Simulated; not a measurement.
NiSi2 (fluorite type), crystal, 96 atoms, at several temperatures near zero pressure, 7.5 to 8.0 ps sampled at each; residual pressures blur the volumes. Method: PBE (plane waves, PAW). Every row comes from its own trajectory. k-points: one point, (1/4, 1/4, 1/4); no spin polarisation or spin-orbit coupling. On one frame of each DFT run, denser k-meshes moved the pressure by -0.41 to -0.06 GPa and the forces by up to 0.05 eV/Å rms. Nuclei are classical. E is the internal energy, ions' kinetic energy included; below 1000 K the electrons' smearing is held at 0.086 eV, so their heat capacity is missing there. Block errors of the runs reach ±1 K and ±0.02 GPa; they miss slow fluctuations and the cell's size. Runs that failed, or whose walks weren't shown free of jumps between electronic states, aren't listed. In preparation the cell's shape was held.

```
T (K)  P (GPa)  V (Å³/atom)  E − E(first row) (meV/atom)  first peak of g(Ni-Si) (Å)  its height
-----  -------  -----------  ---------------------------  --------------------------  ----------
302      -0.11        13.66                            0                        2.37        12.7
624       0.09        13.84                           86                        2.36         8.8
948       0.08            ?                            ?                        2.36           ?
```

### Question
Fit V, E, 1/h² linearly in T on the other rows and predict the withheld entries (an extrapolation); show the fit.

### Answer

- Volume per atom (Å³): the line through the two other rows gives V = 13.49 + 0.000559 × T, so 14.02 at T = 948. The run gave 14.06, 0.04 above the line (10 % of the span of this column). The slope means a mean volume expansion coefficient of about 4.0 × 10⁻⁵ per K. The residual pressures, -0.11 to 0.09 GPa, aren't corrected for.
- Internal energy (meV/atom): the line through the two other rows gives E = -80.66 + 0.267 × T, so 173 at T = 948. The run gave 176, 3 above the line (2 % of the span of this column). The slope is a heat capacity of 3.1 k_B per atom (3 in the classical harmonic limit). The electrons' own heat capacity isn't in it, since their smearing is the same at every temperature here.
- Height h of the first peak: the line through the two other rows gives 1/h² = -9.623e-5 + 2.08e-5 × T, so 7.1 at T = 948. The run gave 7.2, 0.1 above the line (1 % of the span of this column). The peak's width squared grows about as T for classical harmonic bonds, and its height falls as one over the width; the bins of 0.04 Å flatten the sharpest peaks a little.
